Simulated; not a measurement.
We consider 1T (CdI2-type) PtTe2, described by r²SCAN+rVV10 (PAW).

Settings: plane-wave cutoff 560 eV, 18×18×12 k mesh (along the axes of the cell as run), Fermi–Dirac smearing 0.05 eV, scalar-relativistic PAW data made under PBE.

Computed at the level's own relaxed cell.

Task: Give the computed volume per atom, bulk modulus B0, equilibrium lattice constant a and lattice parameter c.

Result: 
- volume per atom: 24.95 Å³/atom
- bulk modulus B0: 44.5 GPa
- equilibrium lattice constant a: 4.042 Å
- lattice parameter c: 5.290 Å

The run finds no gap.

Measured, for comparison: lattice constant a 4.026 Å, lattice parameter c 5.221 Å (temperature not stated, no zero-point or thermal correction; as tabulated in Pelayo et al. (2023), arXiv:2312.15371). Computed (rounded) less measured: lattice constant a +0.4 %, lattice parameter c +1.3 %.

Note: the bulk modulus comes from volumes at which shape and atoms were relaxed.

Spin–orbit coupling is not included.

Static lattice: no zero-point or thermal effects.

Computing time: very roughly 30 core-minutes.

The program is an electronic-structure code.
